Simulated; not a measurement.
## Step by step: energy change on adding 2 N to slab B from N2 (gas)

Subject: the energy change on adding 2 N to slab B from N2 (gas). Reaction: cell B + N2 (gas) → cell A. The sign is products less reactants.

A: a slab of Mo (bcc, Im-3m) cut along (110), 9 atoms, oblique cell of 3.16 × 2.74 Å (7.1 Å²), symmetry Amm2, 15.6 Å thick under 16 Å of vacuum, in-plane vectors held at the crystal's; planes from bottom to top: N | Mo × 7 | N; added, foreign or displaced atoms, above the top plane and below the bottom plane: two times N bound to 3 Mo at 1.95–2.00 Å; against B it holds 2 N more, on a cell with one atom a plane. Spin state of A with PBE: run without spin.

B: a slab of Mo (bcc, Im-3m) cut along (110), 7 atoms, oblique cell of 3.16 × 2.74 Å (7.1 Å²), symmetry Cmmm, 13.2 Å thick under 16 Å of vacuum, in-plane vectors held at the crystal's; planes from bottom to top: Mo × 7; all atoms within 0.5 Å of the crystal's sites, so no reconstruction; spin state with PBE: run without spin.

Setting: static, neutral cells (PAW) whose structures rest at the PBE level. The program runs with its default PAW set. Other levels take these structures. The lattices are those relaxed with PBE, so at other levels the solids can be strained, which adds to the spread. A D4 dispersion term was computed beside r2SCAN and is taken off here; PBEsol was run without one. The d electrons get no Hubbard U. Cell A has symmetry Amm2 and got no random move, so less symmetric positions, which may lie lower, weren't tried.

Total energies of the cells in eV, at zero smearing width. They compare only within one column; the weights balance every element.

| cell | atoms | weight | r2SCAN | PBEsol |
|---|---|---|---|---|
| A: Mo(110) slab with 2 N | 9 | +1 | -35541.71918 | -35038.37704 |
| B: Mo(110) slab | 7 | −1 | -34770.50330 | -34279.45592 |
| N2 (gas) | 2 | −1 | -769.61785 | -756.94351 |

r2SCAN: (-35541.71918) − (-34770.50330) − (-769.61785) = -1.598 eV.

PBEsol: (-35038.37704) − (-34279.45592) − (-756.94351) = -1.978 eV.

What follows from the r2SCAN value: Per mole of the reaction as written, -1.598 eV × 96.485 = -154.2 kJ.
